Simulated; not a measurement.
In3Co: pressure series

Consider In3Co (space group P4_2/mnm, No. 136; non-magnetic).

```yaml
crystal:
  lattice:
    - [6.76581, 0.00000, 0.00000]
    - [0.00000, 6.76581, 0.00000]
    - [0.00000, 0.00000, 7.01030]
  atoms:
    - { symbol: In, position: [0.50000, 0.00000, 0.00000] }
    - { symbol: In, position: [0.50000, 0.00000, 0.50000] }
    - { symbol: In, position: [0.00000, 0.50000, 0.50000] }
    - { symbol: In, position: [0.00000, 0.50000, 0.00000] }
    - { symbol: In, position: [0.65449, 0.65449, 0.25612] }
    - { symbol: In, position: [0.34551, 0.34551, 0.74388] }
    - { symbol: In, position: [0.84551, 0.15449, 0.75612] }
    - { symbol: In, position: [0.15449, 0.84551, 0.24388] }
    - { symbol: In, position: [0.34551, 0.34551, 0.25612] }
    - { symbol: In, position: [0.65449, 0.65449, 0.74388] }
    - { symbol: In, position: [0.15449, 0.84551, 0.75612] }
    - { symbol: In, position: [0.84551, 0.15449, 0.24388] }
    - { symbol: Co, position: [0.84973, 0.84973, 0.00000] }
    - { symbol: Co, position: [0.15027, 0.15027, 0.00000] }
    - { symbol: Co, position: [0.65027, 0.34973, 0.50000] }
    - { symbol: Co, position: [0.34973, 0.65027, 0.50000] }
```

Cell and atoms are relaxed at each pressure.

Method: Kohn–Sham DFT with the PBEsol functional, run with PAW and 420 eV plane waves, no SOC.

Notes on the quantities. enthalpy: H = E + PV relative to the base's energy.

```json
[
 {"case": "base", "enthalpy": "–", "lattice parameter a": "676.6 pm"},
 {"case": "pressure −2 GPa", "enthalpy": "-0.25 eV/atom", "lattice parameter a": "681.4 pm"},
 {"case": "pressure −1 GPa", "enthalpy": "-0.13 eV/atom", "lattice parameter a": "…"},
 {"case": "pressure 0.3 GPa", "enthalpy": "+0.04 eV/atom", "lattice parameter a": "675.9 pm"},
 {"case": "pressure 0.7 GPa", "enthalpy": "+0.09 eV/atom", "lattice parameter a": "675.0 pm"},
 {"case": "pressure 1.5 GPa", "enthalpy": "+0.19 eV/atom", "lattice parameter a": "673.4 pm"},
 {"case": "pressure 3 GPa", "enthalpy": "+0.37 eV/atom", "lattice parameter a": "670.5 pm"},
 {"case": "pressure 5 GPa", "enthalpy": "+0.61 eV/atom", "lattice parameter a": "666.8 pm"},
 {"case": "pressure 7.5 GPa", "enthalpy": "+0.90 eV/atom", "lattice parameter a": "662.7 pm"},
 {"case": "pressure 10 GPa", "enthalpy": "+1.19 eV/atom", "lattice parameter a": "659.1 pm"}
]
```

Task: Some entries are withheld; estimate them.

Result: 
- pressure −1 GPa, lattice parameter a: 678.9 pm

Load acts through the strain it causes; cell and atoms are relaxed under it. No phonon test of stability was made. No other phases were tried under pressure. Seeded moments were not kept for the base. All final runs are without spin polarisation.
